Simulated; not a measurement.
We consider MgO₂H₂ (P-3m1, No. 164), described by BLYP (plane waves, PAW).

Run with plane-wave cutoff 520 eV, 12×12×8 k mesh (along the axes of the cell as run), Fermi–Dirac smearing 0.01 eV, scalar-relativistic PAW data made under PBE.

Shape and atoms are relaxed at each volume.

The direct gap at Γ against volume; x = 100 ln(V/9.096 Å³). One gap is withheld.

| V (Å³/atom) | x | gap (eV) |
|---|---|---|
| 8.732 | -4.08 | 4.161 |
| 8.914 | -2.02 | 4.049 |
| 9.096 | 0.00 | 3.941 |
| 9.278 | 1.98 | 3.837 |
| 9.459 | 3.91 | ? |

Question: Fit a straight line to the rows shown, give the volume deformation potential and predict the withheld gap.

Answer: Means of the 4 rows: x̄ = -1.030, ȳ = 3.9970 eV. Σ(x − x̄)(y − ȳ) = -1.0910 and Σ(x − x̄)² = 20.404, so the slope is -0.0535 eV per unit of x, and dE_g/d ln V = -5.3 eV. At x = 3.91: 3.9970 + (-0.0535) × (3.91 − (-1.030)) = 3.733 eV. The run gives 3.738 eV, 0.005 eV above the line.

Note: the cell is over a tenth larger than the published one: this is brucite, a layered crystal, and BLYP without a dispersion correction binds its layers too weakly. The volume changes here are mostly changes of the layer spacing.
